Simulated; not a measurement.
Gap of wurtzite GaAs, (0001) cell, strained to GaAs +1.0% (GaAs held in this type, which need not be the stable form; held in plane at the lattice of GaAs strained by +1 %), on one geometry relaxed at PBE.

Values marked by level come from r2SCAN (plane waves to 500 eV, PAW); HSE06 (plane waves to 420 eV, PAW). Geometries and values that name no level are of the first. Spin–orbit coupling is left out. Its k-point mesh 9×9×5, Fermi–Dirac width 0.01 eV. HSE06 ran on meshes of its own (6×6×3); its edges and gaps are taken over the mesh and over extra points off it, mostly where PBE has its edges.

| level | gap (eV) |
|---|---|
| r2SCAN | [?] |
| HSE06 | 0.91 |

### Question
Fill in the missing entries.

### Answer

- r2SCAN, gap (eV): 0.55
